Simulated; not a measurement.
Take PtSe2 in the CdI2 type structure (space group P-3m1, No. 164; a = 3.739 Å, c = 4.635 Å; layered; relaxed with 0.1 eV smearing) as the base.

Structures relaxed with Kohn–Sham DFT with the PBEsol-D3(BJ) functional, run with PAW and 420 eV plane waves, no SOC.

Base:

Simulated powder pattern, Cu Kα1, λ = 1.54056 Å (kinematic, ideal powder, no thermal factors, no anomalous dispersion; the 14 strongest lines at most, above 2 %, up to 2θ = 90°):

| 2θ (°) | I/Imax (%) | hkl |
|---|---|---|
| 19.13 | 32 | (001) |
| 27.53 | 18 | (100) |
| 33.74 | 100 | (011) |
| 48.25 | 45 | (102) |
| 48.67 | 37 | (110) |
| 52.76 | 14 | (111) |
| 56.83 | 2.6 | (200) |
| 59.81 | 3.6 | (003) |
| 60.53 | 19 | (201) |
| 67.07 | 9.7 | (103) |
| 70.96 | 15 | (022) |
| 80.60 | 9.4 | (113) |
| 81.24 | 17 | (121) |
| 87.13 | 5.0 | (023) |

It is then changed as follows: every lattice vector is stretched by 1.50 %; the atoms relax in the strained cell.

Problem. Where do the lines fall after the change?

Solution. 
Simulated powder pattern, Cu Kα1, λ = 1.54056 Å (kinematic, ideal powder, no thermal factors, no anomalous dispersion; the 14 strongest lines at most, above 2 %, up to 2θ = 90°):

```json
[
 {"2θ (°)": "18.85", "d (Å)": "4.705", "I/Imax (%)": "36", "hkl": "(001)"},
 {"2θ (°)": "27.11", "d (Å)": "3.286", "I/Imax (%)": "18", "hkl": "(100)"},
 {"2θ (°)": "33.23", "d (Å)": "2.694", "I/Imax (%)": "100", "hkl": "(011)"},
 {"2θ (°)": "47.49", "d (Å)": "1.913", "I/Imax (%)": "47", "hkl": "(102)"},
 {"2θ (°)": "47.91", "d (Å)": "1.897", "I/Imax (%)": "38", "hkl": "(110)"},
 {"2θ (°)": "51.92", "d (Å)": "1.760", "I/Imax (%)": "16", "hkl": "(111)"},
 {"2θ (°)": "59.55", "d (Å)": "1.551", "I/Imax (%)": "19", "hkl": "(201)"},
 {"2θ (°)": "65.95", "d (Å)": "1.415", "I/Imax (%)": "11", "hkl": "(103)"},
 {"2θ (°)": "69.76", "d (Å)": "1.347", "I/Imax (%)": "15", "hkl": "(022)"},
 {"2θ (°)": "79.17", "d (Å)": "1.209", "I/Imax (%)": "8.1", "hkl": "(113)"},
 {"2θ (°)": "79.79", "d (Å)": "1.201", "I/Imax (%)": "17", "hkl": "(121)"},
 {"2θ (°)": "85.53", "d (Å)": "1.134", "I/Imax (%)": "5.7", "hkl": "(023)"},
 {"2θ (°)": "89.06", "d (Å)": "1.098", "I/Imax (%)": "17", "hkl": "(212)"},
 {"2θ (°)": "89.37", "d (Å)": "1.095", "I/Imax (%)": "6.8", "hkl": "(300)"}
]
```

The indices refer to the base's conventional cell; one index is shown for lines that coincide.

No phonon test of stability was made. All final runs are without spin polarisation.
